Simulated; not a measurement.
The parent structure is ZrN in the rock salt structure (space group Fm-3m, No. 225; a = 4.587 Å; relaxed with 0.1 eV smearing). Axes: x, y, z lie along the cube axes.

Method: r2SCAN (PAW; 500 eV plane waves; no SOC), earlier PAW set.

Now apply this change: the cell is stretched by 2.53 % along x with no lateral relaxation; the atoms relax in the strained cell.

Task: What does the calculation give for the energy relative to the base and stress after the change?

Result: The energy increases by 12 meV/atom; the stress (xx, yy, zz, yz, xz, xy; compression positive) comes out as (-12.0, -2.8, -2.8, 0.0, 0.0, 0.0) GPa.

Stability against distortions was not tested. All final runs are without spin polarisation. An odd electron count without spin: ZrN.
